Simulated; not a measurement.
# PbTiO₃ at 540 K

System: PbTiO3 (tetragonal perovskite), cell Ti18Pb18O54, begun in the crystal structure [in the run: it stayed crystalline; mean temperature 553 K (target 540 K); density 7.05 g/cm³, volume +13 % from the start crystal's; cell edges -1, -1, +15 % from the start crystal's; besides heat or pressure, so large a change may be the level's miss, or another phase or state].

All values below come from PBE (plane waves, PAW).

number of atoms: 90
time step: 1.5 fs; target pressure 0 GPa
sampled time: 2.7 ps (NVE); in preparation the cell's angles were held
plane-wave cutoff: 420 eV
k-points: Γ only
Fermi-Dirac width: 0.046 eV
spin: not polarised; no spin-orbit coupling

- mean temperature = 553 ± 1 K
- mean pressure = 0.33 ± 0.02 GPa
- volume per atom = 14.3 Å³
- density = 7.05 g/cm³
- first peak of g(O-O) = 2.78 Å, height 3.0
- first peak of g(O-Pb) = 2.51 Å, height 3.6
- first peak of g(O-Ti) = 1.77 Å, height 5.1
- first minimum of g(O-Ti) = near 2.5 Å (within a stretch where g is nil)
- first peak of g(Pb-Pb) = 3.85 Å, height 3.7
- first peak of g(Ti-Ti) = 3.86 Å, height 5.8
- coordination of O (bonds up to O-Ti 2.50 Å) = 1.67 (2-fold 67 %, 1-fold 33 %)
- coordination of Ti (bonds up to O-Ti 2.50 Å) = 5.00 (5-fold 100 %)
- Ti-O-Ti angle = mean 150°, spread 7°, most frequent near 148°
- O-Ti-O angle = mean 106°, spread 24°, most frequent near 86°
- state = no diffusion is seen within 2.7 ps, and the crystal keeps its order
- mean vibrational (phonon) frequency = 8.6 THz
- list of vibrational (phonon) peaks (above a quarter of the tallest; of peaks within two resolution widths the taller alone) = 2.0, 4.5, 7.7, 10.2, 13.3 THz (resolution 0.7 THz)
- Kohn-Sham gap at the supercell's Γ point, along the run = mean 2.23 eV, spread 0.10, from 1.85 to 2.55 eV

Preparation at the same level, by Langevin dynamics: warm 0.06 ps with the thermostat going from 1080 K to 540 K; settle 0.92 ps at 540 K, volume free; hold 0.12 ps at 540 K. A crystal that survives a few picoseconds in a small periodic cell needn't be the stable phase at this temperature. Nuclei are classical, so zero-point motion is missing. On the run's last frame a denser k-mesh moved the forces by 0.020 eV/Å rms, the static pressure by -0.11 GPa and the free energy by -4 meV/atom, which is about how far such values are converged. Warnings of the run: stress scf threshold loose, symmetry auto disabled.

Averages come from a short run of a small periodic cell.
